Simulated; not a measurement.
This concerns the surface energy of the 28-atom C slab, the mean of its two faces. The slab is a twisted bilayer, so the value also holds the energy of changing graphite's stacking. Reaction: 28 C (graphite) → cell A.

Cell A: a slab of composition C28 built on C (graphite, P6₃/mmc) (0001), two graphene sheets rotated against each other (not graphite's own stacking), 28 atoms, hexagonal cell of 6.52 Å (36.8 Å²), symmetry P321, 3.5 Å thick under 15 Å of vacuum, in-plane vectors held at the crystal's; planes from bottom to top: C14 × 2; spin state with PBE: run without spin, k-point mesh 5×5×1.
```
CELL_PARAMETERS angstrom
      6.52168     0.00000     0.00000
      3.26084     5.64794     0.00000
      0.00000     0.00000    18.90134
ATOMIC_POSITIONS crystal
  C  0.14283 0.57142 0.40766
  C  0.38095 0.52379 0.40765
  C  0.42857 0.71428 0.40763
  C  0.66667 0.66667 0.40770
  C  0.71428 0.85715 0.40763
  C  0.95236 0.80955 0.40757
  C  0.00000 0.00000 0.40750
  C  0.23809 0.95236 0.40757
  C  0.28575 0.14283 0.40766
  C  0.52379 0.09526 0.40765
  C  0.57142 0.28575 0.40766
  C  0.80955 0.23809 0.40757
  C  0.85715 0.42857 0.40763
  C  0.09526 0.38095 0.40765
  C  0.00000 0.00000 0.59250
  C  0.19045 0.04764 0.59243
  C  0.14285 0.28572 0.59237
  C  0.33333 0.33333 0.59230
  C  0.28572 0.57143 0.59237
  C  0.47621 0.61905 0.59235
  C  0.42858 0.85717 0.59234
  C  0.61905 0.90474 0.59235
  C  0.57143 0.14285 0.59237
  C  0.76191 0.19045 0.59243
  C  0.71425 0.42858 0.59234
  C  0.90474 0.47621 0.59235
  C  0.85717 0.71425 0.59234
  C  0.04764 0.76191 0.59243
```

Reference: C (graphite, P6₃/mmc), 28 atoms in the cell, a perfect crystal on lattice vectors that match the other cells', k-point mesh 5×5×4 on the run's own vectors.

Plane-wave PAW calculations with the program, its PAW set soft_1, cutoff 420 eV, 500 eV for r2SCAN. The structures are at rest with PBE+D3(BJ), within the held lattices; other levels are single points on them. Neutral cells; Fermi-Dirac smearing of at most 0.05 eV in the solids, energies taken to zero width. The lattices are those relaxed with PBE+D3(BJ) or held as stated, so at other levels the solids can be strained, which adds to the spread. Larger cells are relaxed from a start prepared with the learned potential CHGNet till forces fall under 0.03 eV/Å, which some starts already meet. A dispersion term (D3(BJ), or D4 for r2SCAN) was computed beside these levels and is taken off wherever the name lacks it. Nuclei at rest; no vibrational terms. Cells are local rest points, mostly with their start's symmetry. No correction for cell size. Cell A has symmetry P321 and got no random move, so less symmetric positions, which may lie lower, weren't tried.

Levels: PBE, PBE+D3(BJ), PBEsol, RPBE, r2SCAN, r2SCAN+D4.

Task: At which levels does the right-hand side lie lower?

Result: too close to call: PBE (-0.05), PBEsol (0.01), r2SCAN (0.05); uphill: PBE+D3(BJ) (0.19), r2SCAN+D4 (0.18); downhill: RPBE (-0.13) (values in J/m²; within 0.05 J/m² of zero counts as too close to call). The levels span 0.32 J/m², from RPBE (-0.13) to PBE+D3(BJ) (0.19). They disagree on the sign.
